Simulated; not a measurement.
## SrSnO3 (I4/mcm, No. 140, 10 atoms in the cell; start mp-12867; a measured phase of this formula has another space group)

Level of theory: HSE06 (plane waves, PAW).

Settings: plane-wave cutoff 500 eV, 6×6×6 k mesh, gaussian smearing 0.02 eV, scalar-relativistic PAW data made under PBE.

Cell (relaxed with r²SCAN):

```cif
data_O12Sn4Sr4
_chemical_formula_sum 'Sr4 Sn4 O12'
_space_group_name_H-M_alt 'I4/mcm'
_space_group_IT_number 140
_space_group_name_Hall '-I 4 2c'
_cell_length_a 5.67518
_cell_length_b 5.67518
_cell_length_c 8.22521
_cell_angle_alpha 90.000
_cell_angle_beta 90.000
_cell_angle_gamma 90.000
loop_
_atom_site_label
_atom_site_type_symbol
_atom_site_symmetry_multiplicity
_atom_site_Wyckoff_symbol
_atom_site_fract_x
_atom_site_fract_y
_atom_site_fract_z
_atom_site_occupancy
Sr1 Sr 4 b 0.00000 0.50000 0.25000 1
Sn1 Sn 4 c 0.00000 0.00000 0.00000 1
O1 O 8 h 0.30217 0.19783 0.00000 1
O2 O 4 a 0.00000 0.00000 0.25000 1
```
(The calculation used a cell of 10 atoms; values per cell refer to that cell.)

```yaml
band_gap: 3.48 eV (on the SCF k mesh)
```

Note: cell and atoms aren't relaxed at this level (pressure -0.8 GPa).

Spin–orbit coupling is not included.

Static lattice: no zero-point or thermal effects.

A start named mp-… is a Materials Project structure, which need not be a measured phase.
